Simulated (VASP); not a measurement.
InAs: energy against the displacement of an atom

InAs (zinc blende, F-43m, 28.236 Å³/atom and stress up to 0.02 GPa in the relaxed cell, cube axes along x, y and z) under a displacement u of the As atom at (1.523, 1.523, 1.523) Å, one of 2 in the cell, and of all its periodic images, along (0, 0, 1). PBEsol in VASP (plane waves, PAW), 480 eV, 10×10×10 Γ-centred mesh, Methfessel-Paxton smearing 0.10 eV; the cell and the other atoms are held.

Here q stands for square of the displacement and y for E less E0.

| square of the displacement (Å²) | E less E0 (meV/cell) |
|---|---|
| 0.0000 | 0.0 |
| 0.0004 | 1.5 |
| 0.0016 | 5.8 |
| 0.0049 | 17.8 |
| 0.0324 | ? |

Question: Using a straight line, estimate the missing y at q = 0.0324 from the other rows, showing the fit.

Answer: Means: q 0.0017250, y 6.28. About the means, the sum of products is 0.053803 and the sum of squares of q is 1.4827e-5; the slope is their ratio. Least squares gives y = 0.02 + 3629·q. Residuals (row less fit): -0.02, 0.03, -0.03, 0.00; standard error 0.03 (degrees of freedom: 2). By symmetry the energy is the same for u and −u. Twice the slope is the force constant of this zone-centre displacement, 7.26 ± 0.02 eV/Å². At the withheld row, y = 0.02 + 3629 × 0.0324 = 117.60 meV/cell. The calculation gives 117.0 meV/cell, 0.60 meV/cell below the prediction (0.5 % of the range of y in the table). The row lies outside the fitted rows, so this is an extrapolation. The scatter of the fitted rows lies at the last printed digit.

A polynomial of degree 2 through the 6 other runs of the series gives 117.1 there, so most of the miss is curvature that the fit leaves out. This level leaves no gap over 0.05 eV at displacement 0.000, 0.020 Å. Rows are the converged runs of the series near zero and its far end, less any whose ions stayed unrelaxed beside relaxed ones; series whose fitted rows scatter by over a few per cent of the range, as at a crossing or softening among them, aren't shown in this form. Most that stay on the fit to the last digits aren't either.
